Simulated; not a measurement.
Take NiSi2 (space group Fm-3m, No. 225; a = 5.4459 Å; not spin-polarised; relaxed with 0.1 eV smearing) as the base. Axes: x, y, z lie along the cube axes.

All numbers come from PBE (plane waves to 420 eV, PAW, spin-orbit coupling left out).

For the base:

| Quantity | Value |
|---|---|
| Pressure | 0.0 GPa |
| Shortest interatomic distance | 235.8 pm |

The change: biaxial strain +1.15 %, plane normal [111], relaxed out of plane (Cartesian); in-plane vectors clamped, the third vector and the atoms free.

Question: How does this affect the energy relative to the base?

Answer: The energy rises by 2.9 meV/atom.

Question: Predict the new pressure.

Answer: The pressure (mean of the normal stresses, compression positive) goes from zero to -2.0 GPa.

Question: How does this affect the ratio −ε⊥/ε∥?

Answer: The ratio −ε⊥/ε∥ comes out as 0.74.

Question: What does the calculation give for the shortest interatomic distance after the change?

Answer: The shortest interatomic distance shrinks by 0.5 pm, from 235.8 pm to 235.3 pm.

Whether these cells are dynamically stable was not tested. Starting moments died away, wholly or in part, for the base; another magnetic solution may exist. The final runs are not spin-polarised.

The program is a code for electronic structure.
